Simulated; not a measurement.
## Mo: response to strain

The parent structure is Mo in the bcc (W type) structure (space group Im-3m, No. 229; a = 3.1510 Å; relaxed with 0.1 eV smearing). Axes: x, y, z lie along the cube axes.

Strains are applied to the cell and any free atomic positions relax; under biaxial strain the out-of-plane vector relaxes too.

Method: Kohn–Sham DFT with the r2SCAN functional, run with PAW and 500 eV plane waves, no spin-orbit coupling.

Candidates:
(a) biaxial strain +0.50 %, plane normal [001], relaxed out of plane
(b) biaxial strain +1.00 %, plane normal [001], relaxed out of plane
(c) biaxial strain +2.00 %, plane normal [001], relaxed out of plane

Notes on the quantities. energy relative to the base: free energy F.

**Question.** By how many meV/atom does each strain raise the energy above that of the unstrained parent?

**Answer.** (a) biaxial strain +0.50 %, plane normal [001], relaxed out of plane (+1.3 meV/atom), (b) biaxial strain +1.00 %, plane normal [001], relaxed out of plane (+5.2 meV/atom), (c) biaxial strain +2.00 %, plane normal [001], relaxed out of plane (+20 meV/atom)

Stability against distortions was not tested. All final runs are without spin polarisation.
